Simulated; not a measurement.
# Thickness series in Al

Start from Al in the fcc (Cu type) structure (space group Fm-3m, No. 225; a = 4.040 Å). Axes: x, y, z lie along the cube axes.

Free-standing slabs (1 atom(s) a layer) normal to [111] with 15 Å of vacuum; in-plane cell held at bulk.

All numbers come from DFT with PBE, PAW potentials and a 420 eV plane-wave cutoff, without spin-orbit coupling, earlier PAW set.

Notes on the quantities. excess energy per area of both faces: slab less bulk energy over the cell's area: twice a surface energy; uncertain by up to 0.2 J/m²; layer's space group: with vacuum.

```csv
change,excess energy per area of both faces,layer's space group,thickness between the outermost nuclei,shortest interatomic distance
base,–,–,–,2.857 Å
1 layer,–,P6/mmm (No. 191),–,2.857 Å
2 layers,1.61 J/m²,P-3m1 (No. 164),2.41 Å,2.857 Å
3 layers,___,P-3m1 (No. 164),4.66 Å,2.857 Å
4 layers,1.7 J/m²,P-3m1 (No. 164),7.05 Å,___
5 layers,1.7 J/m²,P-3m1 (No. 164),9.47 Å,2.857 Å
6 layers,1.7 J/m²,P-3m1 (No. 164),11.74 Å,2.857 Å
7 layers,1.7 J/m²,P-3m1 (No. 164),14.01 Å,2.843 Å
```

**Question.** Complete the table.

**Answer.** 
- 3 layers, excess energy per area of both faces: 1.6 J/m²
- 4 layers, shortest interatomic distance: 2.850 Å

The excess energy carries the mismatch between the slab's and the bulk's meshes. Whether these cells are dynamically stable was not tested.
